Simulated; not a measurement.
# Variants of one calculation on ZnF2 (P4_2/mnm, 6 atoms in the cell)

```xyz
6
Lattice="4.5858 0.0000 0.0000 0.0000 4.5858 0.0000 0.0000 0.0000 3.0549" Properties=species:S:1:pos:R:3 pbc="T T T"
Zn     2.2929     2.2929     1.5274
Zn     0.0000     0.0000     0.0000
F      3.1957     3.1957     0.0000
F      1.3902     1.3902     0.0000
F      3.6831     0.9028     1.5274
F      0.9028     3.6831     1.5274
```

Base run A: HSE06, PAW files made with PBE run with an electronic-structure code, self-consistent single point.

Its settings: basis.ecutwfc = 30.9 Ry; kpoints.mp_grid.grid = 4 4 6; hamiltonian.xc = hse06; hamiltonian.pseudopotentials = {kind: paw} (the program's default PAW files); scf.occupations.method = fermi_dirac; scf.occupations.width = 0.0007 Ry.

The starting cell comes from a database of computed structures (which also holds hypothetical and non-ambient phases and stackings), without a prior relaxation at this level. Its lattice was rescaled by a random factor within 2.5 % of one. In the base run, with a pressure of about 13 GPa the cell is away from its equilibrium volume at this level. The program's pressure includes its estimate of the finite-basis (Pulay) stress.

ΔF is the free energy per atom less that of run A. A dash stands where there is no value to compare (another energy zero or no entropy term, no result, no spin, no clean gap, or a mesh too coarse for one). Absolute energies have different zeros for different potentials, functionals, Hubbard and dispersion terms and are not compared across them.

Run A gave: pressure (GPa) 13.20; largest force (eV/Å) 0.104; gap on the mesh (eV) 6.344.

Runs:
- B: hamiltonian.xc: hse06 → pbe [PBE]
- C: hamiltonian.xc: hse06 → pbe0 [PBE0]
- D: kpoints.mp_grid.grid: 4 4 6 → 5 5 7; kpoints.mp_grid.shift: default → 0.5 0.5 0.5 (this shifted mesh leaves out Γ, where run A has both band edges, so its gap on the mesh overstates the true gap)
- E: scf.convergence.dr2_threshold: default (1e-07 eV) → 1e-12 eV
- F: scf.mixing.algorithm: default (the program chose MSR1) → broyden
- G: scf.mixing.algorithm: default (the program chose MSR1) → anderson; scf.mixing.beta: default → 0.05

What does run C change against A?

The pressure goes from 13.20 to 12.90 GPa, the largest force moves little (0.104 to 0.103 eV/Å) and the gap on the mesh goes from 6.344 to 7.095 eV.

What does run B change against A?

The pressure goes from 13.20 to 17.80 GPa, the largest force goes from 0.104 to 0.153 eV/Å and the gap on the mesh goes from 6.344 to 3.715 eV.

```
run  ΔF (meV/atom)  pressure (GPa)  largest force (eV/Å)  gap on the mesh (eV)
---  -------------  --------------  --------------------  --------------------
A             0.00           13.20                 0.104                 6.344
B                –           17.80                 0.153                 3.715
C                –           12.90                 0.103                 7.095
D             0.00           13.19                 0.104                 6.882
E             0.00           13.20                 0.104                 6.344
F             0.00           13.20                 0.104                 6.344
G             0.00           13.20                 0.104                 6.344
```

Keys are those of the program.
